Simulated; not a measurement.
The structure below was relaxed with PBEsol/PAW, no spin-orbit coupling, at pressure −2 GPa.

```
Cu3N
1.0
    3.78437     0.00000     0.00000
    0.00000     3.78437     0.00000
    0.00000     0.00000     3.78437
Cu N
3 1
Direct
  0.50000   0.00000   0.00000
  0.00000   0.50000   0.00000
  0.00000   0.00000   0.50000
  0.00000   0.00000   0.00000
```

Problem. Find the space group and the Wyckoff positions.

Solution. Space group Pm-3m (No. 221); a = b = c = 3.7844 Å, α = β = γ = 90.00°

| atom | site | symmetry | x | y | z |
|---|---|---|---|---|---|
| Cu | 3d | 4/mm.m | 0.0000 | 0.0000 | 0.5000 |
| N | 1a | m-3m | 0.0000 | 0.0000 | 0.0000 |

Problem. Describe the coordination.

Solution. The crystal has 4 atoms in its conventional cell. Conventional cell: a = b = c = 3.784 Å, α = β = γ = 90.00°. Cu is surrounded by 2 N at 1.892 Å and 8 Cu at 2.676 Å. N sees 6 Cu at 1.892 Å (octahedral). (Neighbours: up to the widest gap in distance over summed covalent radii, below 1.35, at either atom; the Cu-Cu contacts are counted too.)

Load acts through the strain it causes; cell and atoms are relaxed under it. Whether these cells are dynamically stable was not tested. All final runs are without spin polarisation. The cell was made from Cu$_{3}$N (space group Pm-3m, No. 221) by this change: pressure −2 GPa.
